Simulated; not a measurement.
Worked example: self-consistent single point of SnTe (I4mm, 2 atoms in the cell) in the unnamed code

Method of the run: PBEsol, PAW files made with PBE (plane waves; the unnamed code).

Input as run:

Unnamed-code input:
```yaml
crystal:
  lattice:
    - [0.000000, 3.144200, 3.144200]
    - [3.144200, 0.000000, 3.144200]
    - [3.144200, 3.144200, 0.000000]
  atoms:
    - { symbol: Sn, position_ang: [-0.000000, -0.000000, 0.049999] }
    - { symbol: Te, position_ang: [3.144200, 3.144200, 3.144200] }
basis:
  ecutwfc: 420.0
kpoints:
  mp_grid:
    grid: [7, 7, 7]
hamiltonian:
  xc: pbesol
  pseudopotentials:
    paw: { folder: ./paw }
    kind: paw
scf:
  occupations:
    method: fermi_dirac
    width: 0.01
output:
  forces: true
  eigenvalues: true
  stress: true
```

The program printed (abridged):

```
WARN dft: RAYON_NUM_THREADS=1 ignored (pool sized by the plan → 1); use --threads N
Pseudopotentials: kind: paw
Pseudopotential: Sn, paw, valence charge 14
Pseudopotential: Te, paw, valence charge 16
Crystal: 2 atoms, lattice volume = 62.167 Å³
Basis set: ecut = 420 eV, 1243 PW (Γ), exchange–correlation on 60×60×60 points (8 copies of the dense FFT grid, shifted against one another)
Bands: 19, of which v1, the nominal top of the filled ones, is band 15 counted from 1 (14 counted from 0)
Symmetry: 8 space group operations
Space group: I4mm (ITA 107), of the structure as read, at distance tolerance 4.0e-5 Å
k-points: 40 of 343 (time reversal used)
PAW frozen core: Sn, regenerated for the run's functional, and the local potential with it
PAW frozen core: Te, regenerated for the run's functional, and the local potential with it
Initial density: superposition of atomic densities (chi_scale 0.1, normalization cell, long waves kept (reshape's long-wave potential 0.00 eV rms))
Initial wavefunctions: pseudopotential atomic-orbital guess
Eigensolver: davidson
Functional: x = pbesol(κ = 0.804, μ = 0.12345679012345678), c = pbesol(β = 0.046)
SCF iter   1: F=—  HF=-12852.018575 eV  |F-HF|=—  |Δ(HF+E_count)|=         —  Δρ=1.06e-2  dr2=6.77e-2  ethr=3.10e-3  ⟨swp⟩=7.5  Hψ=4384  notcnv=0
all-band conjugate gradients solve this SCF's bands
preconditioner: auto → none
SCF iter   2: F=—  HF=-12852.013238 eV  |F-HF|=—  |Δ(HF+E_count)|=   5.34e-3  Δρ=5.30e-3  dr2=1.79e-2  ethr=2.26e-4  ⟨swp⟩=2.0  Hψ=1240  notcnv=0
SCF iter   3: F=—  HF=-12852.013271 eV  |F-HF|=—  |Δ(HF+E_count)|=   3.26e-5  Δρ=4.11e-4  dr2=6.18e-5  ethr=5.95e-5  ⟨swp⟩=3.1  Hψ=1440  notcnv=0
SCF iter   4: F=—  HF=-12852.013284 eV  |F-HF|=—  |Δ(HF+E_count)|=   1.33e-5  Δρ=1.26e-4  dr2=9.40e-6  ethr=2.06e-7  ⟨swp⟩=2.0  Hψ=1318  notcnv=0
SCF iter   5: F=—  HF=-12852.013282 eV  |F-HF|=—  |Δ(HF+E_count)|=   2.02e-6  Δρ=3.82e-5  dr2=3.49e-7  ethr=3.13e-8  ⟨swp⟩=2.0  Hψ=1159  notcnv=0
SCF iter   6: F=-12852.013283 eV  HF=-12852.013283 eV  |F-HF|=4.33e-8  |Δ(HF+E_count)|=   7.38e-7  Δρ=1.04e-5  dr2=8.16e-8  ethr=3.33e-10  ⟨swp⟩=7.0  Hψ=4088  notcnv=0
SCF 1 converged in 6 iterations: F = -12852.013283 eV  dr2 = 8.16e-8
SCF converged after 6 iterations
Free energy (F): -12852.013283 eV
Harris-Foulkes:  -12852.013283 eV  (|F-HF|=4.33e-8)
Internal energy: -12852.013283 eV  (E = F + TS)
E sigma→0 (E₀):  -12852.013283 eV
Fermi energy:    9.698478 eV
--- Per-component energies (eV) ---
  E_band       = -353.789174
  E_kinetic    = 339.376449
  E_local      = -2674.549854  (includes V_loc(G=0)·N_el)
  E_nonlocal   = 215.488281
  E_hartree    = 1333.172896
  E_xc         = -246.443216
  E_vxc        = -182.429303  (∫ρ·V_xc dr)
  E_paw        = -8888.311791  (= ΣΔE_a)
  E_vpaw       = -718.014949  (= ΣTr[D̂ρ^β])
  E_aug_tail   = 0.000378  (compensation charges beyond the density's cutoff)
  E_ewald      = -2931.406077
  E_core_change = 0.659651  (= ΣΔE_core)
  E_smearing   = -0.000000  (= −TS)
  E_closure    = -0.000000  (closes the sum)
  Σ components = -12852.013283   (vs F -12852.013283, Δ=0.00e0)
--- Forces (eV/Å), atoms counted from 1 ---
  atom   1  Sn     0.00000000     0.00000000    -0.00821127
  atom   2  Te    -0.00000000     0.00000000     0.00822534
  max |Σ_I F_I| component: 1.41e-5 eV/Å
--- Stress (GPa, compression-positive) ---
       -0.073547       0.000000       0.000000
        0.000000      -0.073547      -0.000000
        0.000000       0.000000      -0.004787
  P = ⅓ Tr σ = -0.0506 GPa (-0.506 kbar)
  The stress holds the Pulay correction. Without it, at fixed plane waves, as pw.x and ABINIT print it: P = -0.0698 GPa
--- Band table (eV; the first three rows and the last of 40) ---
  k-point 0: bands = ["-27.3931", "-27.3924", "-27.3881", "-27.3881", "-27.3877", "-12.1640", "-12.1638", "-12.1572", "-12.1569", "-12.1569", "-3.2342", "4.9502", "7.4860", "7.4941", "7.4941", "12.9724", "12.9724", "12.9977", "14.3736"]
  k-point 1: bands = ["-27.3931", "-27.3924", "-27.3881", "-27.3880", "-27.3876", "-12.1650", "-12.1648", "-12.1567", "-12.1559", "-12.1557", "-3.0615", "4.0588", "7.5171", "7.5235", "8.0998", "12.1350", "12.1448", "12.1946", "14.2960"]
  k-point 2: bands = ["-27.3930", "-27.3923", "-27.3879", "-27.3877", "-27.3873", "-12.1676", "-12.1675", "-12.1561", "-12.1529", "-12.1527", "-2.5880", "2.5748", "7.6258", "7.6337", "8.8346", "10.9163", "10.9243", "10.9731", "14.9758"]
  k-point 39: bands = ["-27.3935", "-27.3919", "-27.3879", "-27.3869", "-27.3869", "-12.1815", "-12.1607", "-12.1598", "-12.1466", "-12.1461", "-1.6014", "2.6933", "4.1460", "6.0326", "6.2981", "12.2444", "13.7636", "14.0434", "15.7533"]
```

The run converged in 6 iterations.

The starting cell has typed, rounded lattice constants, without a prior relaxation at this level. Its lattice was rescaled by up to half a per cent. One atom was moved a little off its site on purpose. Spin-orbit coupling is off. The unnamed code's pressure includes its estimate of the finite-basis (Pulay) stress. Another mesh or the band path of this cell gives a smaller gap, so this value is not converged in the mesh.
